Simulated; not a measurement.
Consider this model of amorphous hafnia (Hf₁₆O₃₂).

```
HfO2
1.0
    8.84629    -0.15869     0.26263
   -0.15869     8.86424    -0.16314
    0.26263    -0.16314     8.66840
Hf O
16 32
Direct
  0.99406   0.48565   0.55587
  0.35193   0.02330   0.37963
  0.13123   0.33953   0.22263
  0.44171   0.45794   0.41952
  0.65643   0.84819   0.34899
  0.69462   0.62769   0.74774
  0.93167   0.31169   0.87675
  0.74611   0.19157   0.49867
  0.21977   0.00034   0.04049
  0.50471   0.30955   0.99248
  0.34828   0.77372   0.69722
  0.47703   0.70064   0.07361
  0.96781   0.89248   0.61758
  0.22506   0.17856   0.70261
  0.06572   0.65699   0.93584
  0.66420   0.00094   0.89274
  0.34120   0.23360   0.50133
  0.27764   0.97473   0.80697
  0.11410   0.70644   0.68953
  0.18138   0.96713   0.53558
  0.46844   0.08068   0.01183
  0.33897   0.86546   0.19020
  0.53614   0.79864   0.83747
  0.95217   0.30958   0.38859
  0.80604   0.35932   0.65877
  0.64977   0.08360   0.68728
  0.58758   0.05925   0.34840
  0.59128   0.52852   0.94658
  0.10118   0.19495   0.98734
  0.62523   0.34870   0.40935
  0.03271   0.46693   0.06595
  0.38095   0.29354   0.81999
  0.45806   0.85186   0.50108
  0.37116   0.38965   0.17539
  0.84144   0.95865   0.44410
  0.04707   0.84904   0.04755
  0.97799   0.10438   0.72552
  0.18791   0.49391   0.40368
  0.20201   0.12486   0.24516
  0.29286   0.66562   0.92602
  0.48746   0.58243   0.62107
  0.10796   0.37907   0.71465
  0.88444   0.54584   0.84195
  0.73344   0.22241   0.97007
  0.81842   0.83431   0.80083
  0.84432   0.66464   0.54380
  0.65946   0.84718   0.11328
  0.53534   0.63730   0.28870
```

Methods: PBE, scalar-relativistic without spin-orbit coupling; r2SCAN, scalar-relativistic without spin-orbit coupling. Neutral PBE cell, which sets geometry, pressure and energy: sampling: a 2×2×2 Γ-centred mesh; Fermi-Dirac width 0.02 eV; no spin polarisation.

It comes from a melt-quench run on a machine-learned potential (CHGNet), relaxed afterwards by DFT. O atoms were pushed apart under 1.9 Å during the dynamics, to hinder bonds among them. The hot cell started wider than the set density and was brought back towards it in steps. It is the lowest in DFT energy of 4 quenches. It is a model cell: composition and starting density were chosen by hand, and all elements were melted together. No dispersion term was used. Its density started from a set value of 8.24 and ended at 8.24 g/cm³. The simulated quench (nominally 120 K/ps over its main leg) is rapid and tends to freeze in more defects than a deposited or slowly cooled glass has. Values belong to this one cell and scatter from quench to quench. The volume was held where the preparation left it and the shape relaxed.

### Question
Give the pressure, the energy against reference phases and the spacing of the highest filled and lowest empty levels.

### Answer

- Pressure on a 2×2×2 Γ-centred mesh: -3.54 GPa
- Largest force and stress component on that mesh (the relaxation ran on one k-point at (1/4, 1/4, 1/4)): 0.02 eV/Å and 3.6 GPa
- Energy relative to HfO2 (P2_1/c) (lowest mix at this level among the phases computed, not always the ambient ones): 0.193 eV/atom
- Level gap on a 2×2×2 Γ-centred mesh (PBE): 4.09 eV
- Level gap at the zone centre (PBE): 4.15 eV
- Level gap at the zone centre (r2SCAN): 4.62 eV
- Distance between the nearest levels spread over more than a fifth of the atoms or a third of the atoms of their main element (six at least) (PBE, zone centre): 4.33 eV

### Question
At PBE and the zone centre, how localised are the states just below and above the Fermi level (participation number: the atoms over which a state spreads)?

### Answer
The highest filled state is spread over 6.6 atoms' worth, largest on O21, with weights by element (charge in smoothed Voronoi cells) O 0.95, Hf 0.05. The lowest empty state is spread over 18.4 atoms' worth, largest on Hf5, with weights by element (charge in smoothed Voronoi cells) Hf 0.64, O 0.36.

At PBE the levels at the filled edge of the gap are localised (band-tail or defect states).

Bonds are counted up to Hf-Hf 3.34 Å, Hf-O 2.82 Å, O-O 1.58 Å. Two cations that share two anions don't count as bonded, nor two that share one unless they lie closer than Hf-Hf 3.25 Å.
